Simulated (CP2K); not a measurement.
## One base run on PtAs2 (Pa-3, 12 atoms in the cell) and variants with one or two settings moved

```
CELL_PARAMETERS angstrom
      6.07447     0.00000     0.00000
      0.00000     6.07447     0.00000
      0.00000     0.00000     6.07447
ATOMIC_POSITIONS crystal
  As 0.61700 0.88300 0.11700
  As 0.11700 0.61700 0.88300
  As 0.61700 0.61700 0.61700
  As 0.38300 0.38300 0.38300
  As 0.88300 0.11700 0.61700
  As 0.88300 0.38300 0.11700
  As 0.11700 0.88300 0.38300
  As 0.38300 0.11700 0.88300
  Pt 0.00000 0.50000 0.50000
  Pt 0.50000 0.00000 0.50000
  Pt 0.00000 0.00000 0.00000
  Pt 0.50000 0.50000 0.00000
```

Base run A: PBE, GPW, DZVP-MOLOPT-SR-GTH basis, GTH-PBE potentials (GTH_POTENTIALS) (CP2K), self-consistent single point.

Its settings: CUTOFF = 500 Ry; REL_CUTOFF = 50 Ry; SMEAR/METHOD = GAUSSIAN; SIGMA = 0.05 eV; KPOINTS/SCHEME = MONKHORST-PACK 3 3 3; XC_FUNCTIONAL = PBE; As/BASIS_SET = DZVP-MOLOPT-SR-GTH; As/POTENTIAL = GTH-PBE-q5; Pt/BASIS_SET = DZVP-MOLOPT-SR-GTH; Pt/POTENTIAL = GTH-PBE-q18; METHOD = GPW; EPS_DEFAULT = 1e-11; NGRIDS = 5; SCF_GUESS = ATOMIC; EPS_SCF = 1e-07; MAX_SCF = 100; ADDED_MOS = 18; MIXING/METHOD = BROYDEN_MIXING; MIXING/ALPHA = 0.3; MIXING/NBUFFER = 12.

The starting cell has typed, rounded lattice constants, without a prior relaxation at this level. Its lattice was rescaled by a random factor within 2.5 % of one. Spin-orbit coupling is off. Values carry the incompleteness of an atom-centred basis.

ΔF is the free energy per atom less that of run A. A dash stands where there is no value to compare (another energy zero or no entropy term, no result, no spin, no clean gap, or a mesh too coarse for one). Absolute energies have different zeros for different potentials, functionals, Hubbard and dispersion terms and are not compared across them.

Runs:
- B: FULL_GRID: default → T
- C: 1 x 2 x 1 supercell, mesh divided and rounded up; ADDED_MOS: 18 → 35; KPOINTS/SCHEME: MONKHORST-PACK 3 3 3 → MONKHORST-PACK 3 2 3; GAMMA_CENTERED: default → T
- D: CUTOFF: 500 Ry → 300 Ry
- E: KPOINTS/SCHEME: MONKHORST-PACK 3 3 3 → MACDONALD 3 3 3 0 0 0.1666666667
- F: KPOINTS/SCHEME: MONKHORST-PACK 3 3 3 → MONKHORST-PACK 2 2 2; GAMMA_CENTERED: default → T
- G: ADDED_MOS: 18 → 4
- H: As/BASIS_SET: DZVP-MOLOPT-SR-GTH → DZVP-MOLOPT-PBE-GTH-q5; Pt/BASIS_SET: DZVP-MOLOPT-SR-GTH → DZVP-MOLOPT-PBE-GTH-q18; potential file: GTH_POTENTIALS → POTENTIAL_UZH (potential names unchanged)
- I: KPOINTS/SYMMETRY: default → T; SYMMETRY_BACKEND: default → K290
- J: REL_CUTOFF: 50 Ry → 30 Ry
- K: EPS_DEFAULT: 1e-11 → 1e-14

```tsv
run	ΔF (meV/atom)	pressure (GPa)	largest force (eV/Å)	gap on the mesh (eV)	k-points	valence electrons
A	0.00	-0.27	0.107	0.519	14	112
B	0.00	-0.27	0.107	0.519	27	112
C	-5.3	-0.23	0.085	0.587	10	224
D	-0.46	-0.27	0.107	0.519	14	112
E	-7.9	-0.23	0.058	0.842	27	112
F	29.7	-0.80	0.249	0.617	8	112
G	0.00	-0.27	0.107	0.519	14	112
H	–	0.18	0.132	0.527	14	112
I	0.00	-0.27	0.107	0.519	4	112
J	-0.18	-0.26	0.109	0.518	14	112
K	0.00	-0.27	0.107	0.519	14	112
```

Run F against A: The free energy rises by 29.7 meV/atom, the pressure goes from -0.27 to -0.80 GPa, the largest force goes from 0.107 to 0.249 eV/Å and the gap on the mesh goes from 0.519 to 0.617 eV.

Run C against A: The free energy drops by 5.3 meV/atom, the pressure hardly changes (-0.27 to -0.23 GPa), the largest force goes from 0.107 to 0.085 eV/Å and the gap on the mesh goes from 0.519 to 0.587 eV.

Run E against A: The free energy goes down by 7.9 meV/atom, the pressure hardly changes (-0.27 to -0.23 GPa), the largest force goes from 0.107 to 0.058 eV/Å and the gap on the mesh goes from 0.519 to 0.842 eV.
